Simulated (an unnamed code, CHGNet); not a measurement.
For PbSe (Cmcm, No. 63, 4 atoms in the cell; start mp-1063670; another space group than a measured phase of this formula), the machine-learned potential CHGNet-r²SCAN (trained on r²SCAN data) gives:

- volume per atom: 30.34 Å³/atom
- enthalpy of formation: -0.666 eV/atom

### Question
What does PBEsol in the unnamed code (plane waves, PAW) give for the same quantities?

### Answer

- equilibrium volume per atom: 27.62 Å³/atom (falls by 9.0 %)
- formation enthalpy: -0.488 eV/atom (moves by +0.178 eV/atom)

Changes are worked out from the printed values.

Unless a cell is named, each level is at its own relaxed cell (CHGNet-r²SCAN 30.34, PBEsol 27.62 Å³/atom).

Levels without +SOC leave out spin–orbit coupling, which shifts energies and cells of such heavy elements.

Caveats: the cell has another shape than the first-principles one, perhaps another minimum in the same group (CHGNet-r²SCAN); the relaxation could not lower the start's symmetry, so the cell can be a saddle point above a distorted one (CHGNet-r²SCAN, PBEsol). The unnamed code's density-functional and Hartree–Fock values are scalar-relativistic unless marked +SOC, with PAW data made under PBE.

A start named mp-… is a Materials Project structure, which need not be a measured phase.

The unnamed code is a first-principles code.
